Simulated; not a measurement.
Consider Mg2FeH6 (space group Fm-3m, No. 225; a = 6.344 Å; non-magnetic).

All numbers come from Kohn–Sham DFT with the PBEsol functional, run with PAW and 420 eV plane waves, without spin-orbit coupling.

For the base:

The lattice parameter a comes out as 6.344 Å.

One thing is altered: P takes the place of Fe on all its sites, then cell and atoms are relaxed.

Task: Estimate the effect on the lattice parameter a.

Result: The lattice parameter a increases by 0.674 Å to 7.018 Å.

Swap products start from the parent's structure and symmetry; they can be hypothetical, and stability was not tested. Starting moments died away for the base; a magnetic solution may still exist. Run without spin polarisation: Mg2PH6 (odd electron count).
